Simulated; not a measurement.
**H on monolayer 1H WS2, one in a 3x3 cell, started at the site 'bridge S-S (span 3.2 Å)'**

Method: PBE (plane waves to 420 eV, PAW).

Set-up: 28 atoms; mesh 2x2x1; 0.01 eV smearing; dipole correction on; 1 atoms held, the rest relaxed; no symmetry held; spin-polarised, ending with about 1.0 μB a cell; orders that need a larger cell were not tried, no spin-orbit, no U, no dispersion correction. At the end it is bonded to 2 S. In PBE it is, or lies within 0.03 eV of, the lowest of the starts that converged.

```yaml
adsorption energy against ½ H2(g): 2.14 eV
change_of_the_step_from_the_bottom_to_the_top_vacuum_level_against_the_clean_slab: -0.10 eV
energy_released_by_relaxation: 0.22 eV
height of the binding atom over the mean of the host atoms within 0.3 Å of the top one: 0.918 Å
magnetic_moment_of_the_cell: 1.00 μB
nearest_host_atoms_of_the_binding_atom: S at 1.79 Å, S at 1.79 Å, S at 2.55 Å
largest_move_of_a_host_atom: 0.10 Å
cost: about 12 core-minutes (a rough figure)
```

A negative adsorption energy means that the adsorbate is more stable on the surface than in its reference.
